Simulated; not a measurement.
A computed series for CsPbBr3: pressure series

Base system: CsPbBr$_{3}$ in the cubic perovskite structure (space group Pm-3m, No. 221; a = 5.7702 Å).

Cell and atoms are relaxed at each pressure.

All numbers come from LDA (plane waves to 420 eV, PAW, scalar-relativistic without spin-orbit coupling).

Computed cases, in order: pressure −2 GPa; pressure −1 GPa; 0 GPa (base); pressure 0.3 GPa; pressure 0.7 GPa; pressure 1.5 GPa; pressure 3 GPa; pressure 5 GPa; pressure 7.5 GPa; pressure 10 GPa.

**Question.** Between which two neighbouring cases does the band gap open or close?

**Answer.** Between pressure 7.5 GPa (0.09 eV) and pressure 10 GPa (zero). The whole series: pressure −2 GPa: 1.57 eV; pressure −1 GPa: 1.36 eV; 0 GPa (base): 1.17 eV; pressure 0.3 GPa: 1.11 eV; pressure 0.7 GPa: 1.04 eV; pressure 1.5 GPa: 0.91 eV; pressure 3 GPa: 0.68 eV; pressure 5 GPa: 0.41 eV; pressure 7.5 GPa: 0.09 eV; pressure 10 GPa: zero.

A case with no gap was solved on a k-mesh chosen for an insulator, which is coarse for it. Spin-orbit coupling, missing from the scalar runs, can matter with Pb. Load acts through the strain it causes; cell and atoms are relaxed under it. No phonon test of stability was made. No other phases were tried under pressure. The final runs are not spin-polarised. Many cubic perovskites are stable only at high temperature; tilts and polar distortions were not tested. This is not the structure that CsPbBr3 has at room temperature and ambient pressure. The zero or small gap of CsPbBr3 under pressure 7.5 GPa and CsPbBr3 under pressure 10 GPa can change with the level of theory.

The program is an electronic-structure code.
